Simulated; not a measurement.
The reference is GaN in the wurtzite structure (space group P6_3mc, No. 186; a = 3.218 Å, c = 5.243 Å).

The values are results of an electronic-structure code, PBE, PAW, cutoff 420 eV, no spin-orbit coupling, not measurements.

Before the change:

- Valence-band top at Γ: 0.00, 0.00, -0.04 eV
- Band gap: 1.71 eV
- Lattice parameter a: 3.218 Å
- Electron mass: 0.14 mₑ along c, 0.16 mₑ across (at Γ)

Perturbation: cell and atoms relaxed at a pressure of 22.5 GPa.

Task: How does this affect the valence-band top at Γ?

Result: The valence-band top at Γ (three highest levels, from the VBM) goes from 0.00, 0.00, -0.04 eV to 0.00, 0.00, -0.06 eV.

Task: Predict the new band gap.

Result: The band gap rises by 0.69 eV to 2.40 eV.

Task: Predict the new lattice parameter a.

Result: The lattice parameter a falls by 0.1099 Å to 3.109 Å.

Task: Predict the new electron mass.

Result: The electron mass changes from 0.14 mₑ along c, 0.16 mₑ across (at Γ) to 0.19 mₑ along c, 0.21 mₑ across (at Γ).

Load acts through the strain it causes; cell and atoms are relaxed under it. Effective masses come from finite differences of ±0.01 Å⁻¹. Stability against distortions was not tested. Tetrahedral semiconductors of this kind turn to denser phases somewhere between about 1 and 50 GPa; those were not computed, so compressed cells here can lie past the real transition.
